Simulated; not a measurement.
A self-consistent single point of GaP (R3m, 2 atoms in the cell) with the unnamed code.

Method of the run: PBE (plane waves, PAW; the unnamed code).

The change in words: lattice scaled by 0.98; kpoints.mp_grid.grid: 8 8 8 → 4 4 4. Reference geometry:
```
GaP
1.0
    0.00000     2.73318     2.73318
    2.73318     0.00000     2.73318
    2.73318     2.73318     0.00000
Ga P
1 1
Cartesian
  0.02887   0.02887   0.02887
  1.36659   1.36659   1.36659
```

Reference input (self-consistent single point, DFT, PBE, plane waves, default PAW files): basis.ecutwfc = 420 eV; kpoints.mp_grid.grid = 8 8 8; hamiltonian.xc = pbe; hamiltonian.pseudopotentials = {kind: paw} (the program's default PAW files); scf.occupations.method = fermi_dirac; scf.occupations.width = 0.02 eV. This run's input differs from it in these lines:

Unnamed-code input:
```diff
@@ -2,5 +2,5 @@
   lattice:
-    - [0.000000, 2.733175, 2.733175]
-    - [2.733175, 0.000000, 2.733175]
-    - [2.733175, 2.733175, 0.000000]
+    - [0.000000, 2.678512, 2.678512]
+    - [2.678512, 0.000000, 2.678512]
+    - [2.678512, 2.678512, 0.000000]
   atoms:
@@ -11,3 +11,3 @@
 kpoints:
-  mp_grid: { grid: [8, 8, 8] }
+  mp_grid: { grid: [4, 4, 4] }
 hamiltonian:
```

Output (repeated stretches shortened):

```
SCF iter   1: F=—  HF=-4539.325095 eV  |F-HF|=—  |Δ(HF+E_count)|=         —  Δρ=1.87e-3  dr2=9.39e-4  ethr=1.77e-3  ⟨swp⟩=6.5  Hψ=1170  notcnv=0
all-band conjugate gradients solve this SCF's bands
preconditioner: auto → none
SCF iter   2: F=—  HF=-4539.324067 eV  |F-HF|=—  |Δ(HF+E_count)|=   1.03e-3  Δρ=1.09e-3  dr2=2.61e-4  ethr=5.22e-6  ⟨swp⟩=2.2  Hψ=440  notcnv=0
SCF iter   3: F=—  HF=-4539.323943 eV  |F-HF|=—  |Δ(HF+E_count)|=   1.24e-4  Δρ=3.84e-4  dr2=3.60e-5  ethr=1.45e-6  ⟨swp⟩=2.5  Hψ=284  notcnv=0
SCF iter   4: F=—  HF=-4539.323963 eV  |F-HF|=—  |Δ(HF+E_count)|=   1.98e-5  Δρ=1.33e-4  dr2=4.67e-6  ethr=2.00e-7  ⟨swp⟩=2.5  Hψ=213  notcnv=0
SCF iter   5: F=—  HF=-4539.323968 eV  |F-HF|=—  |Δ(HF+E_count)|=   5.59e-6  Δρ=3.63e-5  dr2=2.54e-7  ethr=2.60e-8  ⟨swp⟩=2.5  Hψ=255  notcnv=0
SCF iter   6: F=-4539.323968 eV  HF=-4539.323968 eV  |F-HF|=4.76e-9  |Δ(HF+E_count)|=   7.72e-8  Δρ=9.94e-6  dr2=1.81e-8  ethr=5.56e-10  ⟨swp⟩=6.5  Hψ=848  notcnv=0
SCF 1 converged in 6 iterations: F = -4539.323968 eV  dr2 = 1.81e-8
Free energy (F): -4539.323968 eV
Internal energy: -4539.323968 eV  (E = F + TS)
E sigma→0 (E₀):  -4539.323968 eV
Fermi energy:    8.591044 eV
--- Forces (eV/Å), atoms counted from 1 ---
  atom   1  Ga    -0.35807740    -0.35807740    -0.35807740
  atom   2  P      0.35807747     0.35807747     0.35807747
--- Stress (GPa, compression-positive) ---
        8.258842       1.262606       1.262606
        1.262606       8.258842       1.262606
        1.262606       1.262606       8.258842
  P = ⅓ Tr σ = 8.2588 GPa (82.588 kbar)
  The stress holds the Pulay correction. Without it, at fixed plane waves, as pw.x and ABINIT print it: P = 8.2101 GPa
```

The run converged in 6 iterations. Against the reference run the free energy goes up by 108 meV/atom, the pressure goes from 1.84 to 8.26 GPa, the largest force goes from 0.538 to 0.620 eV/Å and the gap on the mesh goes from 1.527 to 1.401 eV. These differences mix the compression with the error of the coarser k-mesh: much of the rise in energy comes from the 4 4 4 mesh, which is too coarse for total energies here, and not from the smaller cell.

The starting cell has typed, rounded lattice constants, without a prior relaxation at this level. Its lattice was rescaled by up to half a per cent. One atom was moved a little off its site on purpose. For this run, on top of that: lattice scaled by 0.98. With a pressure of about 8 GPa the cell is away from its equilibrium volume at this level. The unnamed code's pressure includes its estimate of the finite-basis (Pulay) stress.
